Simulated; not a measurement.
The reference is MoSi2 (space group I4/mmm, No. 139; a = 3.190 Å, c = 7.821 Å).

Calculations: plane-wave PAW DFT at the PBEsol level (unnamed code 420 eV), no SOC, earlier PAW set.

For the base:

* **Lattice parameter a**: 6.029 bohr
* **c/a ratio**: 2.451

The change: C takes the place of Mo on all its sites, then cell and atoms are relaxed.

Question: How does this affect the lattice parameter a?

Answer: The lattice parameter a shrinks by 0.954 bohr to 5.075 bohr.

Question: What happens to the c/a ratio?

Answer: The c/a ratio grows by 0.7814 (2.451 → 3.233).

Whether these cells are dynamically stable was not tested. As relaxed here, Si2C is a hypothetical phase, not in the database extracts checked. All final runs are without spin polarisation. Si2C changed shape or symmetry markedly on relaxing and may have left the parent's structure type.
